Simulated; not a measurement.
Start from Ni2P (space group P-62m, No. 189; a = 5.8048 Å, c = 3.3184 Å; non-magnetic). Axes: x lies along a and z along c of the hexagonal cell.

The values are results of PBEsol (PAW; 420 eV plane waves; spin-orbit coupling left out), not measurements.

Strains are applied to the cell and any free atomic positions relax.

One change was made to it. Results:

```csv
quantity,base,after
energy relative to the base (free energy F),0 meV/atom,+25 meV/atom
shortest interatomic distance,2.181 Å,2.168 Å
"pressure (mean of the normal stresses, compression positive)",0.0 GPa,12.5 GPa
```

Problem. Which change produced these results?
(A) tensor shear ε_yz = −3.66 %
(B) tensor shear ε_yz = −2.23 %
(C) isotropic strain −0.92 %
(D) uniaxial strain ε_zz = −5.10 %

Solution. D, uniaxial strain ε_zz = −5.10 %. For comparison, the energy relative to the base in the other runs: tensor shear ε_yz = −3.66 % gives +8.6 meV/atom; isotropic strain −0.92 % gives +5.9 meV/atom; tensor shear ε_yz = −2.23 % gives +3.0 meV/atom.

Without a gap, meshes like the base's 9×9×14 leave anisotropic stresses uncertain by several tenths of a GPa, and small strain energies with them. Whether these cells are dynamically stable was not tested. Seeded moments were not kept for the base. All final runs are without spin polarisation. An odd electron count without spin: Ni2P.
